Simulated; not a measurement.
Start from Be in the hcp (Mg type) structure (space group P6_3/mmc, No. 194; a = 2.257 Å, c = 3.553 Å).

Modification: Ba takes the place of Be on all its sites, then cell and atoms are relaxed.

Levels (PAW): PBEsol (420 eV, without spin-orbit coupling); r2SCAN (500 eV, no spin-orbit coupling).

The geometry is relaxed with PBEsol.

PBEsol pressure: 0.0 GPa

With r2SCAN at the same geometry, the pressure goes from zero to 1.1 GPa.

Single points use the geometry relaxed with PBEsol. Their cutoffs differ, which shifts pressures a little. Stability against distortions was not tested. Barium is bcc at ambient pressure; hcp is a known high-pressure phase of it, relaxed here at zero pressure.
